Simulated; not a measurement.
**MgS: tensor shear ε_yz = +0.33 %**

Start from MgS in the rock salt structure (space group Fm-3m, No. 225; a = 5.2297 Å). Axes: x, y, z lie along the cube axes.

One thing is altered: tensor shear ε_yz = +0.33 % (engineering shear γ = 0.0066), atoms relaxed at fixed cell.

Calculations: DFT with PBE, PAW potentials and a 420 eV plane-wave cutoff, spin-orbit coupling left out. Γ-centred 11×11×11 mesh, Fermi–Dirac width 0.05 eV.

The volume per atom stays 17.88 Å³ and the space group goes from Fm-3m (No. 225) to Immm (No. 71). The energy stays essentially unchanged and the pressure (mean of the normal stresses, compression positive) stays 0.00 GPa. The band gap decreases by 0.03 eV, from 2.76 eV to 2.73 eV and the gap character is indirect, Γ → X. The smallest direct gap decreases by 0.03 eV, from 3.60 eV to 3.57 eV and the valence-band top at Γ (three highest levels, from the VBM) changes from 0.00, 0.00, 0.00 eV to 0.00, -0.03, -0.06 eV. The valley order (the lowest conduction-band minima on the path, energy above the VBM, named in the base's zone) goes from X along ⟨100⟩ 2.76 eV; Γ 3.60 eV to X along [100] 2.73 eV; X along [010] 2.73 eV; Γ 3.57 eV and the stress (xx, yy, zz, yz, xz, xy; compression positive) amounts to (0.00, 0.00, 0.00, -0.36, 0.00, 0.00) GPa.

Final structure:

```yaml
crystal:
  lattice:
    - [0.00000, 2.62348, 2.62348]
    - [2.61485, 0.00863, 2.61485]
    - [2.61485, 2.61485, 0.00863]
  atoms:
    - { symbol: S, position: [0.00000, 0.00000, 0.00000] }
    - { symbol: Mg, position: [0.50000, 0.50000, 0.50000] }
```

The cells carry an imposed strain or load. Whether these cells are dynamically stable was not tested. Labels are those of the standard path for the cell's own space group.
